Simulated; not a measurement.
The reference is Zr₂Ir (space group I4/mcm, No. 140; a = 6.463 Å, c = 5.650 Å; a cell from a computed database, its experimental status unchecked).

The values are results of PBEsol, scalar-relativistic without spin-orbit coupling, not measurements.

The change: every lattice vector is shortened by 2.87 %, atoms relaxed at fixed cell.

Problem. Estimate the effect on the energy relative to the base.

Solution. The energy increases by 71 meV/atom.

Problem. What happens to the largest internal atomic displacement?

Solution. The largest internal atomic displacement is 0.058 Å.

The cells carry an imposed strain or load. Stability against distortions was not tested. All final runs are without spin polarisation.
